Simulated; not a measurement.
Band offset of BeTe/ZnSe (001) on BeTe by the potential line-up, from a (001) superlattice of 6 double layers of BeTe and 6 of ZnSe (both in the zinc blende type), in-plane lattice that of BeTe strained by -1 %; the cell holds Be6Te6Zn6Se6; its two interfaces are unlike, and offsets are their mean. Offsets are the edge of ZnSe less that of BeTe.

Methods: PBE (plane waves to 420 eV, PAW); HSE06 (plane waves to 420 eV, PAW); HSE06 with spin-orbit coupling (plane waves to 420 eV, PAW). Geometries and values that name no level are of the first. Values not marked SOC have no spin–orbit coupling. Its k-point mesh 6×6×1, Fermi–Dirac width 0.01 eV. HSE06 ran on meshes of its own (4×4×1, 5×5×4, 4×4×3); its edges and gaps are taken over the mesh and over extra points off it, mostly where PBE has its edges.

```csv
quantity (eV),BeTe,ZnSe
valence edge over the bulk's mean potential (HSE06),0.599,0.959
conduction edge over the same (HSE06),3.197,3.234
```

In the superlattice the mean electrostatic potential energy in ZnSe lies -1.065 eV against that in BeTe (PBE).

Question: Work out the offsets and the type of alignment.

Answer: Valence: 0.959 − (0.599) + (-1.065) = -0.70 eV. Conduction: 3.234 − (3.197) + (-1.065) = -1.03 eV. The junction is type II (staggered).
